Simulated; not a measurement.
Band offsets of SrSnO3 less SrHfO3 at a (001) junction, both in the cubic perovskite type (SrHfO3 and SrSnO3 held in this type, which need not be the stable form; untilted and non-polar, as the cell's symmetry holds it, where a distortion can lie lower) on the lattice of KTaO3, from a superlattice of five HfO2 and three SnO2 planes, with SrO planes between them, relaxed at PBE. Every level ran on that geometry; hybrids on coarser meshes.

Levels used, each named beside its values: PBE (plane waves to 420 eV, PAW); HSE06 (plane waves to 420 eV, PAW). Geometries and values that name no level are of the first. No spin–orbit coupling. Its k-point mesh 6×6×1, Fermi–Dirac width 0.01 eV. HSE06 ran on meshes of its own (5×5×5, 4×4×1); its edges and gaps are taken over the mesh and over extra points off it, mostly where PBE has its edges.

```json
[
 {"level": "PBE", "valence offset (eV)": "-0.16", "conduction offset (eV)": "–", "alignment": "–"},
 {"level": "HSE06 edges, PBE line-up", "valence offset (eV)": "[?]", "conduction offset (eV)": "[?]", "alignment": "[?]"},
 {"level": "HSE06", "valence offset (eV)": "[?]", "conduction offset (eV)": "[?]", "alignment": "–"}
]
```

### Question
Complete the blanks.

### Answer

- HSE06 edges, PBE line-up, valence offset (eV): -0.29
- HSE06 edges, PBE line-up, conduction offset (eV): -2.51
- HSE06 edges, PBE line-up, alignment: type II
- HSE06, valence offset (eV): -0.28
- HSE06, conduction offset (eV): -2.50

Against the last row, PBE's valence offset differs by +0.12 eV (PBE less that row).
